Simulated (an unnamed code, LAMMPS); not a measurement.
# Random Si-Ge alloy, 5x5x5 cubic cells, lattice parameter by Vegard's rule

Cell 28.08 × 28.08 × 28.08 Å, Si498Ge502, 1000 atoms. Prepared with Tersoff's 1989 multicomponent potential (SiCGe.tersoff) (LAMMPS): minimisation of the atoms in this fixed cell, which leaves the classical crystal under a tension of 3.1 GPa. 

That structure was relaxed on with PBE, support functions at accuracy medium on the grid of 370 eV (unnamed code). Basis: localised support functions (accuracy medium) on a full density matrix. k-points: zone centre alone; occupations: Fermi-Dirac, 0.020 eV; spin polarisation not allowed. Scalar-relativistic, no spin-orbit coupling.

Question: What does DFT change in the classical structure?

Answer: The energy falls by 0.6 meV an atom over 3 steps; atoms move by 0.016 Å root mean square, 0.03 Å at most.
| quantity | classical minimum | after DFT steps |
|---|---|---|
| 4-fold atoms (%) | 100.0 | 100.0 |
| spread of bond angles (°) | 1.0 | 1.3 |
